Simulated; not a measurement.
Amorphous cells of 8 compositions: the gap between the highest filled and lowest empty level at the zone centre, by PBE and by a single point of HSE06 on the same geometry (PBE, scalar-relativistic without spin-orbit coupling (plane waves to 420 eV, PAW); exact exchange cut at the cells' faces). The networks come from melt-quench runs on the CHGNet potential at compositions and starting densities chosen by hand, with anions pushed apart in the CHGNet dynamics, and DFT then relaxed them. The cells are small and were quenched far faster than real films, so single cells scatter. Defect or tail levels can set these gaps. The rows are the first to finish with both values and no moments.

```
cell                        PBE gap x (eV)  HSE06 gap y (eV)
--------------------------  --------------  ----------------
A (Ga24O41P2, 4.69 g/cm3)             1.31              2.96
B (Ga24O39W, 5.24 g/cm3)              1.75              3.42
C (Hf18O37Cu2, 8.89 g/cm3)            1.92              3.34
D (Ga24O41Ta2, 5.33 g/cm3)            1.94          withheld
E (Hf18O37Ag2, 8.95 g/cm3)            2.71              4.25
F (Hf18O37K2, 8.44 g/cm3)             3.87              5.39
G (Hf18O37Mg, 8.82 g/cm3)             3.89              5.48
H (Hf18O37Li2, 8.78 g/cm3)            4.20              5.77
```

Problem. Fit a straight line through the 7 full rows and predict the withheld value for D (Ga24O41Ta2, 5.33 g/cm3).

Solution. Means: x = 2.807, y = 4.373. Slope = Σ(Δx Δy) / Σ(Δx²) = 8.277 / 8.398 = 0.986; the r.m.s. residual is 0.076. Prediction: 4.373 + 0.986 × (1.94 − 2.807) = 3.52. The run gave 3.67, 0.15 above the line.
